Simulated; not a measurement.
AlAs under load (space group R3m), r2SCAN with spin-orbit coupling, rigid bands run with an electronic-structure code. Condition of this run: uniaxial stress along [111] of -1 GPa (compression positive) (the target of the relaxation). Band gap 1.70 eV, N_c = 1.70e19 cm⁻³ and N_v = 1.33e19 cm⁻³ at 300 K, conductivity masses of 0.332 mₑ (electrons) and 0.570 mₑ (holes). Take k_BT = 0.02585 eV.

A film of it is 8 nm thick. Estimate the confinement energies in an infinite well.

ħ²π²/(2m t²) = 0.376 eV·nm²/(m/mₑ × t²) gives 17.7 meV for electrons and 10.3 meV for holes, so the gap would widen to about 1.73 eV. Finite barriers and nonparabolic bands lower this, and with several valleys or bands the heaviest mass along the normal sets the lowest level, not this average.

Find the intrinsic carrier density and the intrinsic Fermi level.

n_i = √(N_c N_v) exp(−E_g/2k_BT) = 1.50e19 × exp(−32.88) = 7.9e4 cm⁻³. The level lies (k_BT/2) ln(N_v/N_c) = -3 meV from mid-gap (positive towards the conduction band). Each 0.1 eV added to the gap lowers n_i by a factor of 6.9.

What thermal injection velocity √(2k_BT/πm) limits a ballistic channel?

9.34e6 cm/s for electrons and 7.13e6 cm/s for holes, a ratio of √(m_h/m_e) = 1.31, for dilute carriers.

Rigid bands with the computed gap; masses take one relaxation time for all states.
